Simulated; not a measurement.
Consider Mg2Sn (space group Fm-3m, No. 225; a = 6.8176 Å; relaxed with 0.1 eV smearing). Axes: x, y, z lie along the cube axes.

Level of theory: PBE, PAW, cutoff 420 eV, scalar-relativistic without spin-orbit coupling.

Strains are applied to the cell and any free atomic positions relax; under biaxial strain the out-of-plane vector relaxes too.

One change was made to it. Results:

The pressure (mean of the normal stresses, compression positive) goes from zero to 0.5 GPa; the energy grows by 1.3 meV/atom.

Problem. Which of these changes matches the shifts?
A. biaxial strain −1.00 %, plane normal [001], relaxed out of plane
B. biaxial strain +3.00 %, plane normal [001], relaxed out of plane
C. biaxial strain −1.50 %, plane normal [001], relaxed out of plane

Solution. A, biaxial strain −1.00 %, plane normal [001], relaxed out of plane. For comparison, the energy relative to the base in the other runs: biaxial strain −1.50 %, plane normal [001], relaxed out of plane gives +3.0 meV/atom; biaxial strain +3.00 %, plane normal [001], relaxed out of plane gives +10 meV/atom.

No phonon test of stability was made.
